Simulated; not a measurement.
A junction of BaZrO3 and SrHfO3 (cubic perovskite type) with the (001) plane, the lattice of BaZrO3, like interfaces with one more cation plane of BaZrO3 has a valence offset of +0.12 eV and a conduction offset of +0.62 eV (SrHfO3 less BaZrO3; cell Ba5O24Zr4Hf4Sr3).

Plane-wave PAW runs of the program at 420 eV without spin–orbit coupling: superlattices relaxed at PBE give the line-up of the potential, and HSE06 the edges of the strained bulks, on coarser meshes and at the points of PBE's edges. Conduction edges are the lowest valleys, and lattices are PBE's, which mostly lie over measured ones. Materials are held in the type named, stable or not.

The perovskites are held untilted by symmetry.

The pair is picked from cases where an offset moves by 0.05 eV or more; larger jumps than 0.2 eV per 1 % of strain, or 0.6 eV, are left out as doubtful line-ups.

Task: How do they change on going to the lattice of SrHfO3, all else kept?

Result: The valence offset stays within 0.05 eV, at +0.10 eV, and the conduction offset moves by +0.14 eV to +0.76 eV.
